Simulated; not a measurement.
Start of a relaxation of (ZnTe)4/(CdTe)2 zinc blende (111) superlattice on ZnTe:

```xyz
12
Lattice="4.3699 0.0000 0.0000 -2.1850 3.7845 0.0000 0.0000 0.0000 22.2719" Properties=species:S:1:pos:R:3 pbc="T T T"
Zn     0.0000     0.0000     0.0000
Te     0.0000     0.0000     2.6760
Zn     0.0000     2.5230     3.5680
Te     0.0000     2.5230     6.2440
Zn     2.1850     1.2615     7.1360
Te     2.1850     1.2615     9.8121
Zn     0.0000     0.0000    10.7041
Te     0.0000     0.0000    13.3801
Cd     0.0000     2.5230    14.3801
Te     0.0000     2.5230    17.3800
Cd     2.1850     1.2615    18.3799
Te     2.1850     1.2615    21.3799
```

Level of theory: PBE (plane waves to 420 eV, PAW). Spin–orbit coupling is left out. Its k-point mesh 6×6×1, Fermi–Dirac width 0.01 eV.

Held fixed: cell quantities a, b, angles; free forces relaxed under 0.02 eV/Å.

Problem. What does it relax into, and how much energy is released?

Solution. The energy falls by 0.173 eV, and the end has space group P3m1, which the start had and the run cannot lower.

```xyz
12
Lattice="4.3699 0.0000 0.0000 -2.1850 3.7845 0.0000 0.0000 0.0000 22.3081" Properties=species:S:1:pos:R:3 pbc="T T T"
Zn     0.0000     0.0000    -0.0109
Te     0.0000     0.0000     2.6619
Zn     0.0000     2.5230     3.5552
Te     0.0000     2.5230     6.2273
Zn     2.1850     1.2615     7.1210
Te     2.1850     1.2615     9.7933
Zn     0.0000     0.0000    10.6818
Te     0.0000     0.0000    13.3471
Cd     0.0000     2.5230    14.5361
Te     0.0000     2.5230    17.3666
Cd     2.1850     1.2615    18.5624
Te     2.1850     1.2615    21.4021
```
